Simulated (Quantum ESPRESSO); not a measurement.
# Parameter sweep on Zr₃N₂ (R-3c, 10 atoms in the cell)

```yaml
crystal:
  lattice:
    - [2.82512, 1.63109, 5.23597]
    - [-2.82512, 1.63109, 5.23597]
    - [0.00000, -3.26217, 5.23597]
  atoms:
    - { symbol: Zr, position: [0.42480, 0.07520, 0.75000] }
    - { symbol: Zr, position: [0.57520, 0.92480, 0.25000] }
    - { symbol: Zr, position: [0.75000, 0.42480, 0.07520] }
    - { symbol: Zr, position: [0.25000, 0.57520, 0.92480] }
    - { symbol: Zr, position: [0.07520, 0.75000, 0.42480] }
    - { symbol: Zr, position: [0.92480, 0.25000, 0.57520] }
    - { symbol: N, position: [0.33852, 0.33852, 0.33852] }
    - { symbol: N, position: [0.66148, 0.66148, 0.66148] }
    - { symbol: N, position: [0.16148, 0.16148, 0.16148] }
    - { symbol: N, position: [0.83852, 0.83852, 0.83852] }
```

Base run A: PBEsol, GBRV 1.5 ultrasoft (PBESOL) pseudopotentials (Quantum ESPRESSO), self-consistent single point.

Its settings: ecutwfc = 40 Ry; ecutrho = 320 Ry; occupations = smearing; smearing = fd; degauss = 0.0036749 Ry; potentials = {Zr: zr_pbesol_v1.uspp.F.UPF, N: n_pbesol_v1.2.uspp.F.UPF}; K_POINTS = automatic 4 4 4 0 0 0; conv_thr = 1e-10 Ry; mixing_beta = 0.4.

The starting cell comes from a database of computed structures (which also holds hypothetical and non-ambient phases and stackings), without a prior relaxation at this level. In the base run, with a pressure of about -5 GPa the cell is away from its equilibrium volume at this level.

ΔF is the free energy per atom less that of run A. All runs share the 4×4×4 k-mesh, whose convergence wasn't tested, so shifts of a few meV/atom and small changes in force can come partly from k-point sampling and needn't hold on a denser mesh.

Run A gave: pressure (GPa) -5.46; largest force (eV/Å) 0.112.

Runs:
- B: smearing: fd → gauss; degauss: 0.0036749 Ry → 0.0147 Ry
- C: smearing: fd → gauss; degauss: 0.0036749 Ry → 0.02205 Ry
- D: degauss: 0.0036749 Ry → 0.02205 Ry
- E: smearing: fd → mp; degauss: 0.0036749 Ry → 0.0073499 Ry
- F: smearing: fd → mp; degauss: 0.0036749 Ry → 0.02205 Ry
- G: smearing: fd → cold; degauss: 0.0036749 Ry → 0.0073499 Ry
- H: smearing: fd → cold; degauss: 0.0036749 Ry → 0.02205 Ry
- I: occupations: smearing → tetrahedra_opt; smearing: fd → default; degauss: 0.0036749 Ry → default

Question: What does run G change against A?

Answer: The free energy goes up by 1.4 meV/atom, the pressure hardly changes (-5.46 to -5.51 GPa) and the largest force goes from 0.112 to 0.125 eV/Å.

Question: What does run F change against A?

Answer: The free energy goes up by 2.9 meV/atom, the pressure hardly changes (-5.46 to -5.49 GPa) and the largest force moves little (0.112 to 0.114 eV/Å).

```tsv
run	ΔF (meV/atom)	pressure (GPa)	largest force (eV/Å)
A	0.00	-5.46	0.112
B	-2.1	-5.44	0.108
C	-7.4	-5.38	0.097
D	-68.3	-4.81	0.098
E	1.18	-5.47	0.109
F	2.9	-5.49	0.114
G	1.44	-5.51	0.125
H	5.8	-5.53	0.111
I	4.0	-5.39	0.092
```
